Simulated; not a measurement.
**A computed series for ZnGeP2: response to strain**

Consider ZnGeP$_{2}$ in the chalcopyrite structure (space group I-42d, No. 122; a = 5.4999 Å, c = 10.8447 Å). Axes: x, y, z lie along a, b, c of the conventional cell.

Strains are applied to the cell and any free atomic positions relax.

Level of theory: PBE, PAW, 420 eV (no SOC).

Notes on the quantities. energy relative to the base: free energy F.

```json
[
 {"uniaxial strain ε_zz (%)": "0", "energy relative to the base (meV/atom)": "0.0"},
 {"uniaxial strain ε_zz (%)": "0.75", "energy relative to the base (meV/atom)": "?"},
 {"uniaxial strain ε_zz (%)": "1.5", "energy relative to the base (meV/atom)": "1.7"},
 {"uniaxial strain ε_zz (%)": "2.25", "energy relative to the base (meV/atom)": "3.8"},
 {"uniaxial strain ε_zz (%)": "3", "energy relative to the base (meV/atom)": "6.7"}
]
```

Q: Fit ΔE = Aε² + Bε³ (ε in %) to the rows shown and predict the withheld row.

A: Least squares on the printed values gives A = 0.768 and B = -0.0078 meV/atom (largest residual 0.0 meV/atom); this predicts 0.4 meV/atom, and the run gives 0.4 meV/atom, in agreement.

Whether these cells are dynamically stable was not tested.
